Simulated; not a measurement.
A slab of composition Si4Cl (10 atoms a cell, 14.4 Å from the lowest to the highest atom), built from the crystal Si of space group 227, at the in-plane lattice given

Calculation: PBE (plane waves to 420 eV, PAW).

Model: 10-atom slab, 6x6x1 mesh, Fermi-Dirac 0.025 eV, dipole correction, all atoms relaxed; held to the start's symmetry, so lower structures may exist; no spin, no spin-orbit, no U.

End structure:

```yaml
crystal:
  lattice:
    - [3.83959, 0.00000, 0.00000]
    - [1.91979, 3.32518, 0.00000]
    - [0.00000, 0.00000, 32.50000]
  atoms:
    - { symbol: Si, position: [0.33333, 0.33333, 0.30846] }
    - { symbol: Si, position: [0.66667, 0.66667, 0.33250] }
    - { symbol: Si, position: [0.66667, 0.66667, 0.40532] }
    - { symbol: Si, position: [0.00000, 0.00000, 0.42993] }
    - { symbol: Si, position: [0.00000, 0.00000, 0.50265] }
    - { symbol: Si, position: [0.33333, 0.33333, 0.52726] }
    - { symbol: Si, position: [0.33333, 0.33333, 0.60007] }
    - { symbol: Si, position: [0.66667, 0.66667, 0.62412] }
    - { symbol: Cl, position: [0.33333, 0.33333, 0.24461] }
    - { symbol: Cl, position: [0.66667, 0.66667, 0.68796] }
```

The gap of the slab on its k-mesh comes out as 0.87 eV, the highest filled level below the top vacuum level comes out as 5.68 eV and the energy released by relaxation is 0.009 eV. The cost is around 4 core-minutes (rough).
